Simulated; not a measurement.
# Hypothetical R-3m Rh2S3: thickness series

Consider Rh₂S₃ in the Bi2Te3 type structure (space group R-3m, No. 166; a hypothetical phase, not in the database extracts checked; layered, stacked along the Cartesian z axis).

```
CELL_PARAMETERS angstrom
      1.65776     0.95711     7.84966
     -1.65776     0.95711     7.84966
      0.00000    -1.91422     7.84966
ATOMIC_POSITIONS crystal
  Rh 0.40356 0.40356 0.40356
  Rh 0.59644 0.59644 0.59644
  S  0.00000 0.00000 0.00000
  S  0.21272 0.21272 0.21272
  S  0.78728 0.78728 0.78728
```

Free-standing slabs (5 atom(s) a layer) normal to the stacking axis with 15 Å of vacuum; in-plane cell relaxed.

Calculations: Kohn–Sham DFT with the PBEsol-D3(BJ) functional, run with PAW and 420 eV plane waves, no SOC.

Notes on the quantities. excess energy per area of both faces: slab less bulk energy over the cell's area: twice a surface energy; uncertain by up to 0.3 J/m².

```json
[
 {"change": "base", "band gap": "zero", "excess energy per area of both faces": "–", "in-plane lattice parameter a": "3.316 Å", "shortest interatomic distance": "2.252 Å", "thickness between the outermost nuclei": "–"},
 {"change": "1 layer", "band gap": "0.20 eV", "excess energy per area of both faces": "1.2 J/m²", "in-plane lattice parameter a": "3.293 Å", "shortest interatomic distance": "2.263 Å", "thickness between the outermost nuclei": "___"},
 {"change": "2 layers", "band gap": "zero", "excess energy per area of both faces": "1.3 J/m²", "in-plane lattice parameter a": "3.305 Å", "shortest interatomic distance": "2.252 Å", "thickness between the outermost nuclei": "13.63 Å"},
 {"change": "3 layers", "band gap": "zero", "excess energy per area of both faces": "1.3 J/m²", "in-plane lattice parameter a": "3.308 Å", "shortest interatomic distance": "2.250 Å", "thickness between the outermost nuclei": "21.49 Å"},
 {"change": "4 layers", "band gap": "zero", "excess energy per area of both faces": "1.3 J/m²", "in-plane lattice parameter a": "3.310 Å", "shortest interatomic distance": "2.250 Å", "thickness between the outermost nuclei": "___"}
]
```

Question: Fill in the withheld entries from the trend.

Answer: 
- 1 layer, thickness between the outermost nuclei: 5.77 Å
- 4 layers, thickness between the outermost nuclei: 29.34 Å

Slab and bulk use different k-meshes, which limits the precision of the excess energy. Stability against distortions was not tested. The final runs are not spin-polarised. The zero or small gap of Rh2S3 can change with the level of theory.
